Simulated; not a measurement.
A self-consistent single point of YMg6Cr (Amm2, 8 atoms in the cell) with the unnamed code.

Level of theory: PBEsol, PAW files made with PBE (plane waves; the unnamed code).

```
CELL_PARAMETERS angstrom
      4.99733     0.00000     0.00000
      0.00000     3.19746     5.54989
      0.00000    -3.19746     5.54989
ATOMIC_POSITIONS crystal
  Y  0.00000 0.82591 0.82591
  Mg 0.00000 0.34061 0.82057
  Mg 0.00000 0.82057 0.34061
  Mg 0.00000 0.33761 0.33761
  Mg 0.50000 0.17674 0.66640
  Mg 0.50000 0.66640 0.17674
  Mg 0.50000 0.16681 0.16681
  Cr 0.50000 0.66534 0.66534
```
Moments meant for the start (each program seeds them in its own way; μB, in the order of the atoms Y Mg Mg Mg Mg Mg Mg Cr): 0.0 0.0 0.0 0.0 0.0 0.0 0.0 3.0.

Reference input (self-consistent single point, DFT, PBEsol, plane waves, PAW files made with PBE): basis.ecutwfc = 420 eV; kpoints.mp_grid.grid = 4 3 3; hamiltonian.xc = pbesol; hamiltonian.pseudopotentials = {kind: paw} (the program's default PAW files); magnetization.spin_polarized = true; scf.occupations.method = gaussian; scf.occupations.width = 0.272 eV. This run's input differs from it in these lines:

Unnamed-code input:
```diff
@@ -15,3 +15,3 @@
 basis:
-  ecutwfc: 420.0
+  ecutwfc: 250.0
 kpoints:
```

The program printed (abridged):

```
SCF iter   1: F=—  HF=-18612.908249 eV  |F-HF|=—  |Δ(HF+E_count)|=         —  Δρ=3.05e-2 (↑2.75e-2 ↓3.05e-2)  dr2=8.52e0  dr2_m=4.40e-2  M=3.413 μB ∫|m|=3.826 μB  β_m=0.30  ethr=3.10e-3  ⟨swp⟩=6.2  Hψ=5029  notcnv=0
Mixer restart at iter 1: flushing history
all-band conjugate gradients solve this SCF's bands
preconditioner: auto → Kerker (q_TF=auto, 2.414 Å⁻¹)
spin=Collinear: Kerker preconditioning applied to the charge; magnetization (m = ρ↑ − ρ↓) channel mixes plain (no charge-response kernel on spin).
   [... lines left out ...]
SCF iter  11: F=—  HF=-18612.293995 eV  |F-HF|=—  |Δ(HF+E_count)|=   5.57e-9  Δρ=1.91e-6 (↑1.91e-6 ↓9.86e-7)  dr2=2.38e-8  dr2_m=4.77e-10  M=3.995 μB ∫|m|=4.650 μB  β_m=0.98  ethr=2.70e-10  ⟨swp⟩=2.0  Hψ=1413  notcnv=0  defer=34
SCF iter  12: F=-18612.293995 eV  HF=-18612.293995 eV  |F-HF|=9.50e-10  |Δ(HF+E_count)|=  1.49e-10  Δρ=4.35e-7 (↑4.35e-7 ↓1.94e-7)  dr2=1.04e-9  dr2_m=3.54e-11  M=3.995 μB ∫|m|=4.650 μB  ethr=2.80e-11  ⟨swp⟩=7.9  Hψ=3728  notcnv=0
SCF 1 converged in 12 iterations: F = -18612.293995 eV  dr2 = 1.04e-9
Magnetization: 3.9953 μB (44.4976 up, 40.5024 down)
Absolute magnetization: 4.6506 μB (∫|ρ↑−ρ↓|, with the PAW one-centre terms)
Spin contamination: 0.5176 ħ² per cell (⟨S²⟩ above its minimum at these occupations)
Per-site moments (μB) at R_I (Å): [(0.007060970854679866, 1.2660387056698295), (-0.0146459113020331, 1.2619955590152276), (-0.014645911302033738, 1.2619955590152276), (0.0066638669490115075, 1.2756298470483696), (-0.017980389866788654, [...]
Free energy (F): -18612.293995 eV
Internal energy: -18612.107215 eV  (E = F + TS)
E sigma→0 (E₀):  -18612.200605 eV
Entropy (-TS):   -0.186780 eV (-23.348 meV/atom)
Fermi energy:    7.262983 eV
--- Forces (eV/Å), atoms counted from 1 ---
  atom   1  Y      0.00000000     0.00000000    -0.14310410
   [... lines left out ...]
  atom   8  Cr     0.00000000     0.00000000     0.13646230
--- Stress (GPa, compression-positive) ---
        1.135587       0.000000       0.000000
        0.000000       0.694062       0.000000
        0.000000       0.000000       0.819250
  P = ⅓ Tr σ = 0.8830 GPa (8.830 kbar)
  The stress holds the Pulay correction. Without it, at fixed plane waves, as pw.x and ABINIT print it: P = -17.0010 GPa
```

The run converged in 12 iterations. Against the reference run the free energy goes up by 364 meV/atom, the pressure goes from 0.75 to 0.88 GPa, the largest force goes from 0.128 to 0.143 eV/Å and the size of the net moment stays at 0.50 μB/atom.

The starting cell comes from a database of computed structures (which also holds hypothetical and non-ambient phases and stackings), without a prior relaxation at this level. Its lattice was rescaled by a random factor within 2.5 % of one. With one magnetic atom in the cell only a parallel order is possible. The unnamed code's pressure includes its estimate of the finite-basis (Pulay) stress. Without the estimate this run gives -17.00 GPa. The cutoff lies below the one recommended for these files.
